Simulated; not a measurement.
Related cells compared by their Bader charge of metal.

Cell A: WO3 (ReO3 type, Pm-3m), 4 atoms in the cell; this is a cell whose start was taken from, or built on, an entry of a structure database, and that this text hasn't matched to a measured one; spin state with PBE: run without spin, k-point mesh 10×10×10 on the run's own vectors.
```xyz
4
Lattice="3.8261 0.0000 0.0000 0.0000 3.8261 0.0000 0.0000 0.0000 3.8261" Properties=species:S:1:pos:R:3 pbc="T T T"
W      0.0000     0.0000     0.0000
O      0.0000     0.0000     1.9131
O      1.9131     0.0000     0.0000
O      0.0000     1.9131     0.0000
```

Cell B: BaHfO3 (cubic perovskite, Pm-3m), 5 atoms in the cell, k-point mesh 8×8×8 on the run's own vectors.
```
BaHfO3
1.0
    4.20657     0.00000     0.00000
    0.00000     4.20657     0.00000
    0.00000     0.00000     4.20657
Ba Hf O
1 1 3
Direct
  0.00000   0.00000   0.00000
  0.50000   0.50000   0.50000
  0.00000   0.50000   0.50000
  0.50000   0.50000   0.00000
  0.50000   0.00000   0.50000
```

All numbers come from an electronic-structure code, plane waves with PAW, its PAW set soft_1, cutoff 420 eV. The structures are at rest with PBE; other levels are single points on them. HSE06 runs on coarser k-point meshes. Neutral cells; Fermi-Dirac smearing of at most 0.05 eV in the solids, energies taken to zero width. The lattices are those relaxed with PBE, so at other levels the solids can be strained. No structure search was made; lower ones may exist. The runs are scalar-relativistic, without spin-orbit coupling. The d electrons get no Hubbard U. A dispersion term ran beside these levels; it doesn't touch the electrons. Electrons of density maxima off the nuclei are shared among the atoms. Mean over the atoms, with the range where they differ; positive means electrons lost.

Problem. What does HSE06 give for the Bader charge of metal of each cell (e)?

Solution. 
| cell | HSE06 |
|---|---|
| A | 3.32 |
| B | 2.16 (1.60 to 2.73) |

With HSE06 the value of A exceeds that of B by 1.16 e.
